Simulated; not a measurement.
A self-consistent single point of InAgSe2 (I-42d, 8 atoms in the cell) with the unnamed code

Method of the run: PBE (plane waves, PAW; the unnamed code).

The input file:

Unnamed-code input:
```yaml
# InAgSe2
crystal:
  lattice:
    - [-3.021842, 3.021842, 5.873166]
    - [3.021842, -3.021842, 5.873166]
    - [3.021842, 3.021842, -5.873166]
  atoms:
    - { symbol: In, position: [0.250000, 0.750000, 0.500000] }
    - { symbol: In, position: [0.500000, 0.500000, 0.000000] }
    - { symbol: Ag, position: [0.000000, 0.000000, 0.000000] }
    - { symbol: Ag, position: [0.750000, 0.250000, 0.500000] }
    - { symbol: Se, position: [0.618850, 0.625000, 0.493850] }
    - { symbol: Se, position: [0.375000, 0.868850, 0.993850] }
    - { symbol: Se, position: [0.131150, 0.125000, 0.506150] }
    - { symbol: Se, position: [0.875000, 0.381150, 0.006150] }
kpoints:
  mp_grid: { grid: [4, 4, 4] }
hamiltonian:
  xc: pbe
  pseudopotentials: { kind: paw }
scf:
  occupations: { method: methfessel_paxton, width: 0.136 }
output:
  forces: true
  eigenvalues: true
  stress: true
```

The program printed (abridged):

```
WARN basis.ecutwfc = 420 eV, the default
WARN dft: RAYON_NUM_THREADS=1 ignored (pool sized by the plan → 1); use --threads N
Pseudopotentials: kind: paw
Pseudopotential: In, paw, valence charge 13
Pseudopotential: Ag, paw, valence charge 19
Pseudopotential: Se, paw, valence charge 16
Crystal: 8 atoms, lattice volume = 214.524 Å³
Basis set: ecut = 420 eV, 4219 PW (Γ), exchange–correlation on 100×100×100 points (8 copies of the dense FFT grid, shifted against one another)
Bands: 77, of which v1, the nominal top of the filled ones, is band 64 counted from 1 (63 counted from 0)
Symmetry: 8 space group operations
Space group: I-42d (ITA 122), of the structure as read, at distance tolerance 6.0e-5 Å
k-points: 13 of 64 (time reversal used)
Initial density: superposition of atomic densities (neutral atoms: chi_scale 0, normalization atom), corrected by the library's trained network
Initial wavefunctions: pseudopotential atomic-orbital guess
Eigensolver: davidson
Functional: x = pbe(κ = 0.804, μ = 0.2195149727645171), c = pbe(β = 0.06672455060314922)
SCF iter   1: F=—  HF=-48256.268958 eV  |F-HF|=—  |Δ(HF+E_count)|=         —  Δρ=6.72e-4  dr2=1.33e-3  ethr=1.77e-3  ⟨swp⟩=6.2  Hψ=3510  notcnv=0  defer=2
all-band conjugate gradients solve this SCF's bands
preconditioner: auto → none
SCF iter   2: F=—  HF=-48256.271680 eV  |F-HF|=—  |Δ(HF+E_count)|=   2.72e-3  S|Δr|=    0.00e0  Δρ=4.06e-4  dr2=3.83e-4  ethr=1.04e-6  ⟨swp⟩=3.0  Hψ=2196  notcnv=0  defer=2
SCF iter   3: F=—  HF=-48256.271878 eV  |F-HF|=—  |Δ(HF+E_count)|=   1.98e-4  S|Δr|=    0.00e0  Δρ=2.59e-4  dr2=1.32e-4  ethr=2.99e-7  ⟨swp⟩=2.0  Hψ=1747  notcnv=0  defer=2
SCF iter   4: F=—  HF=-48256.271868 eV  |F-HF|=—  |Δ(HF+E_count)|=   9.89e-6  S|Δr|=    0.00e0  Δρ=8.09e-5  dr2=2.41e-5  ethr=1.03e-7  ⟨swp⟩=2.0  Hψ=1747  notcnv=0  defer=2
SCF iter   5: F=—  HF=-48256.271839 eV  |F-HF|=—  |Δ(HF+E_count)|=   2.86e-5  S|Δr|=    0.00e0  Δρ=3.72e-5  dr2=2.22e-6  ethr=1.88e-8  ⟨swp⟩=2.0  Hψ=1198  notcnv=0  defer=2
SCF iter   6: F=—  HF=-48256.271842 eV  |F-HF|=—  |Δ(HF+E_count)|=   2.74e-6  S|Δr|=    0.00e0  Δρ=1.16e-5  dr2=4.83e-7  ethr=1.73e-9  ⟨swp⟩=2.0  Hψ=1253  notcnv=0  defer=2
SCF iter   7: F=-48256.271842 eV  HF=-48256.271842 eV  |F-HF|=4.39e-9  |Δ(HF+E_count)|=   1.24e-7  S|Δr|=    0.00e0  Δρ=2.14e-6  dr2=7.30e-9  ethr=7.81e-11  ⟨swp⟩=7.6  Hψ=4825  notcnv=0
SCF 1 converged in 7 iterations: F = -48256.271842 eV  dr2 = 7.30e-9
SCF converged after 7 iterations
Stability not checked (fill_not_monotonic)
Free energy (F): -48256.271842 eV
Harris-Foulkes:  -48256.271842 eV  (|F-HF|=4.39e-9)
Internal energy: -48256.272918 eV  (E = F + TS)
E sigma→0 (E₀):  -48256.272111 eV
Entropy (-TS):   0.001076 eV (0.135 meV/atom)
Fermi energy:    8.068088 eV
Step filling:    the computed levels leave a gap of 0.0626 eV = 0.5 smearing widths
--- Per-component energies (eV) ---
  E_band       = -2412.416884
  E_kinetic    = 2020.217967
  E_local      = -19511.494900  (includes V_loc(G=0)·N_el)
  E_nonlocal   = -1483.489008
  E_hartree    = 9092.506862
  E_xc         = -1216.561398
  E_vxc        = -1060.402176  (∫ρ·V_xc dr)
  E_paw        = -23764.868121  (= ΣΔE_a)
  E_vpaw       = -562.266322  (= ΣTr[D̂ρ^β])
  E_aug_tail   = -0.001694  (compensation charges beyond the density's cutoff)
  E_ewald      = -13392.582625
  E_smearing   = 0.001076  (= −TS)
  E_closure    = -0.000000  (closes the sum)
  Σ components = -48256.271842   (vs F -48256.271842, Δ=0.00e0)
--- Forces (eV/Å), atoms counted from 1 ---
  atom   1  In     0.00000000    -0.00000000     0.00000000
  atom   2  In     0.00000000    -0.00000000     0.00000000
  atom   3  Ag    -0.00000000    -0.00000000     0.00000000
  atom   4  Ag    -0.00000000    -0.00000000     0.00000000
  atom   5  Se     0.00000000     0.28788176     0.00000000
  atom   6  Se     0.28788176    -0.00000000    -0.00000000
  atom   7  Se     0.00000000    -0.28788176    -0.00000000
  atom   8  Se    -0.28788176    -0.00000000     0.00000000
  max |Σ_I F_I| component: 1.27e-17 eV/Å
--- Stress (GPa, compression-positive) ---
        4.426693      -0.000000      -0.000000
       -0.000000       4.426693       0.000000
       -0.000000       0.000000       4.279084
  P = ⅓ Tr σ = 4.3775 GPa (43.775 kbar)
  The stress holds the Pulay correction. Without it, at fixed plane waves, as pw.x and ABINIT print it: P = 4.3434 GPa
--- Band table (eV; the first three rows and the last of 13) ---
  k-point 0: bands = ["-82.7206", "-82.7206", "-46.2395", "-46.2391", "-46.2241", "-46.2241", "-46.2240", "-46.2240", "-39.3920", "-39.3920", "-39.3919", "-39.3919", "-39.3908", "-39.3907", "-39.3906", "-39.3906", "-39.3373", "-39.3372", "-39.3372", [...]
  k-point 1: bands = ["-82.7206", "-82.7206", "-46.2395", "-46.2391", "-46.2241", "-46.2241", "-46.2240", "-46.2240", "-39.3920", "-39.3920", "-39.3919", "-39.3919", "-39.3907", "-39.3907", "-39.3906", "-39.3906", "-39.3373", "-39.3372", "-39.3372", [...]
  k-point 2: bands = ["-82.7206", "-82.7206", "-46.2393", "-46.2393", "-46.2241", "-46.2241", "-46.2240", "-46.2240", "-39.3920", "-39.3920", "-39.3919", "-39.3919", "-39.3907", "-39.3907", "-39.3907", "-39.3907", "-39.3372", "-39.3372", "-39.3372", [...]
  k-point 12: bands = ["-82.7206", "-82.7206", "-46.2393", "-46.2393", "-46.2242", "-46.2242", "-46.2239", "-46.2239", "-39.3920", "-39.3920", "-39.3919", "-39.3919", "-39.3907", "-39.3907", "-39.3906", "-39.3906", "-39.3373", "-39.3373", [...]
```

The run converged in 7 iterations.

The starting cell comes from a database of computed structures (which also holds hypothetical and non-ambient phases and stackings), without a prior relaxation at this level. Its lattice was rescaled by a random factor within 2.5 % of one. With a pressure of about 4 GPa the cell is away from its equilibrium volume at this level. The unnamed code's pressure includes its estimate of the finite-basis (Pulay) stress. The gap of 0.06 eV in the log is that of the levels on this mesh. It is smaller than the smearing width, and PBE underestimates gaps, so it is no estimate of the material's real gap.
